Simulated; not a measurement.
A 109-atom cell of S interstitial in fcc Al, charge 0, off equilibrium (a step of a relaxation). Computed with PBE, PAW (plane waves to 420 eV). 4×4×4 shifted k-points, no spin polarisation. The relaxation began from host sites. No random moves were made, so the site's symmetry is held. Other starts of this defect can end lower.

```
109
Lattice="12.126 0.000 0.000 0.000 12.126 0.000 0.000 0.000 12.126" Properties=species:S:1:pos:R:3 pbc="T T T"
Al     0.000     0.000    -0.196
Al     0.000     2.217     2.021
Al     2.217     0.000     2.021
Al     2.022     2.022    -0.001
Al     0.000     0.000     4.238
Al     0.000     2.032     6.078
Al     2.032     0.000     6.078
Al     2.022     2.022     4.043
Al     0.000     0.000     8.084
Al     0.000     2.032    10.090
Al     2.032     0.000    10.090
Al     2.022     2.022     8.084
Al     0.000     4.057    -0.011
Al     0.000     6.063     2.021
Al     2.032     4.057     2.021
Al     2.022     6.063    -0.001
Al     0.000     4.057     4.053
Al     0.000     6.063     6.062
Al     2.020     4.040     6.061
Al     2.022     6.063     4.043
Al     0.000     4.041     8.084
Al     0.000     6.063    10.106
Al     2.020     4.040    10.107
Al     2.021     6.063     8.084
Al     0.000     8.069    -0.011
Al     0.000     9.909     2.021
Al     2.032     8.069     2.021
Al     2.022    10.104    -0.001
Al     0.000     8.069     4.053
Al     0.000    10.094     6.078
Al     2.020     8.086     6.061
Al     2.022    10.104     4.043
Al     0.000     8.085     8.084
Al     0.000    10.094    10.090
Al     2.020     8.086    10.107
Al     2.022    10.104     8.084
Al     4.057     0.000    -0.011
Al     4.057     2.032     2.021
Al     6.063     0.000     2.021
Al     6.063     2.022    -0.001
Al     4.057     0.000     4.053
Al     4.040     2.020     6.061
Al     6.063     0.000     6.062
Al     6.063     2.022     4.043
Al     4.041     0.000     8.084
Al     4.040     2.020    10.107
Al     6.063     0.000    10.106
Al     6.063     2.021     8.084
Al     4.040     4.040     0.001
Al     4.041     6.063     2.021
Al     6.063     4.041     2.021
Al     6.063     6.063     0.000
Al     4.040     4.040     4.041
Al     4.042     6.063     6.063
Al     6.063     4.042     6.063
Al     6.063     6.063     4.042
Al     4.042     4.042     8.084
Al     4.042     6.063    10.105
Al     6.063     4.042    10.105
Al     6.063     6.063     8.084
Al     4.040     8.086     0.001
Al     4.057    10.094     2.021
Al     6.063     8.085     2.021
Al     6.063    10.104    -0.001
Al     4.040     8.086     4.041
Al     4.040    10.106     6.061
Al     6.063     8.084     6.063
Al     6.063    10.104     4.043
Al     4.042     8.084     8.084
Al     4.040    10.106    10.107
Al     6.063     8.084    10.105
Al     6.063    10.105     8.084
Al     8.069     0.000    -0.011
Al     8.069     2.032     2.021
Al     9.909     0.000     2.021
Al    10.104     2.022    -0.001
Al     8.069     0.000     4.053
Al     8.086     2.020     6.061
Al    10.094     0.000     6.078
Al    10.104     2.022     4.043
Al     8.085     0.000     8.084
Al     8.086     2.020    10.107
Al    10.094     0.000    10.090
Al    10.104     2.022     8.084
Al     8.086     4.040     0.001
Al     8.085     6.063     2.021
Al    10.094     4.057     2.021
Al    10.104     6.063    -0.001
Al     8.086     4.040     4.041
Al     8.084     6.063     6.063
Al    10.106     4.040     6.061
Al    10.104     6.063     4.043
Al     8.084     4.042     8.084
Al     8.084     6.063    10.105
Al    10.106     4.040    10.107
Al    10.105     6.063     8.084
Al     8.086     8.086     0.001
Al     8.069    10.094     2.021
Al    10.094     8.069     2.021
Al    10.104    10.104    -0.001
Al     8.086     8.086     4.041
Al     8.086    10.106     6.061
Al    10.106     8.086     6.061
Al    10.104    10.104     4.043
Al     8.084     8.084     8.084
Al     8.086    10.106    10.107
Al    10.106     8.086    10.107
Al    10.104    10.104     8.084
S      0.000     0.000     2.021
```

Problem. Which atoms (counted from 1) feel the largest forces, and how much energy is released from this step to the end of the relaxation?

Solution. 
| atom | Fx | Fy | Fz | size (eV/Å) |
|---|---|---|---|---|
| Al1 | 0.00 | 0.00 | -1.68 | 1.68 |
| Al2 | 0.00 | 1.68 | 0.00 | 1.68 |
| Al3 | 1.68 | 0.00 | 0.00 | 1.68 |
| Al5 | 0.00 | 0.00 | 1.68 | 1.68 |
| Al26 | 0.00 | -1.68 | 0.00 | 1.68 |
| Al75 | -1.68 | 0.00 | 0.00 | 1.68 |
From this step on, relaxation lowers the energy by 0.85 eV.
